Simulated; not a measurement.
Rutile ZnF2, treated with PBE-D3(BJ) (plane waves, PAW).

Numerical settings: plane-wave cutoff 520 eV, 8×8×12 k mesh (along the axes of the cell as run), Fermi–Dirac smearing 0.01 eV, scalar-relativistic PAW data made under PBE.

Cell (relaxed at this level):

```yaml
crystal:
  lattice:
    - [4.75895, 0.00000, 0.00000]
    - [0.00000, 4.75895, 0.00000]
    - [0.00000, 0.00000, 3.17003]
  atoms:
    - { symbol: Zn, position: [0.00000, 0.00000, 0.00000] }
    - { symbol: Zn, position: [0.50000, 0.50000, 0.50000] }
    - { symbol: F, position: [0.30368, 0.30368, 0.00000] }
    - { symbol: F, position: [0.80368, 0.19632, 0.50000] }
    - { symbol: F, position: [0.19632, 0.80368, 0.50000] }
    - { symbol: F, position: [0.69632, 0.69632, 0.00000] }
```

### Question
What does this level give for the bulk modulus, band gap and pressure derivative B′ of the bulk modulus?

### Answer

- bulk modulus = 101 GPa
- band gap = 3.53 eV (direct)
- pressure derivative B′ of the bulk modulus = 5.6

Measured, for comparison: band gap 7.5 ± 0.5 eV (temperature not stated, midpoint of the printed range; as tabulated in Kurzydłowski et al. (2020), arXiv:1912.01850). Computed (rounded) less measured: band gap not scored (a reference that its source doubts or gives as a wide range).

Note: the bulk modulus comes from volumes at which shape and atoms were relaxed.

Computed values are for the static lattice.

The result took about 8 core-minutes (a rough figure).

The program is a first-principles code.
